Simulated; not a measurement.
Terminations of the (111) surface of fcc Ir, measured from the surface 'clean 1x1'. Atoms come from or go to: Ag: fcc Ag, Fe: bcc Fe, ferromagnetic, I: ½ I2(g), Ir: fcc Ir, Mg: hcp Mg, Mn: fcc-type Mn, layered antiferromagnet, Os: hcp Os, Pt: fcc Pt, Rh: fcc Rh, Ru: hcp Ru, Sn: beta tin, Zn: hcp Zn. ΔE is the energy of forming the row's surface from that one (negative: more stable at these reservoirs); the vacuum level's shift is aligned on the shared bottom. No zero-point or thermal terms. These are constructed structures in small cells; real faces may alloy, dewet or reconstruct in larger ones, and not all known structures of the face are among them. Slabs of about 11 Å, Fermi-Dirac smearing of 0.1 eV. Bottom of the slabs: a bare face, its two planes held. Relaxed from the named starts with such symmetry as they have, on meshes of like density; energies extrapolated to zero smearing; spin only where a row says so; no spin-orbit coupling, no U. Brackets mark spin-polarised runs, whose order is one that fits the cell. A dash marks a value that is undefined for that row (no clear gap, or no work function of a gapped slab) or was not read reliably on its mesh.

Level of theory: PBE (plane waves to 420 eV, PAW).

```tsv
surface	atoms added per 1x1	ΔE per 1x1 (eV)	shift of the vacuum level (eV)	work function (eV)
a pseudomorphic layer of Sn in the host's stacking	+1 Sn	?	-1.98	3.53
a pseudomorphic layer of Pt in the other hollow	+1 Pt	-0.28	0.09	5.58
a pseudomorphic layer of Ag in the host's stacking	+1 Ag	-0.20	-0.67	4.83
p(2x2) layer of I, one a cell, on the site that continues the host's stacking	+0.25 I	?	-1.40	4.10
a layer of Fe in place of the third plane [spin, 2.2 μB a cell]	+1 Fe, -1 Ir	-0.01	0.03	5.53
a layer of Os in place of the second plane	-1 Ir, +1 Os	?	-0.25	5.24
a pseudomorphic layer of Rh in the host's stacking	+1 Rh	-0.12	-0.42	5.07
a pseudomorphic layer of Zn in the other hollow	+1 Zn	-0.75	-1.00	4.50
a layer of Mn in place of the second plane [spin, 2.0 μB a cell]	-1 Ir, +1 Mn	?	-0.35	5.13
a pseudomorphic layer of Fe in the other hollow [spin, 2.8 μB a cell]	+1 Fe	0.11	-0.93	4.57
a pseudomorphic layer of Ru in the host's stacking	+1 Ru	0.17	-0.40	5.10
a layer of Mg in place of the third plane	-1 Ir, +1 Mg	-0.09	0.09	5.55
```

Task: Some entries are withheld; supply them.

Result: 
- a pseudomorphic layer of Sn in the host's stacking, ΔE per 1x1 (eV): 0.49
- p(2x2) layer of I, one a cell, on the site that continues the host's stacking, ΔE per 1x1 (eV): -0.40
- a layer of Os in place of the second plane, ΔE per 1x1 (eV): -0.04
- a layer of Mn in place of the second plane [spin, 2.0 μB a cell], ΔE per 1x1 (eV): -0.48
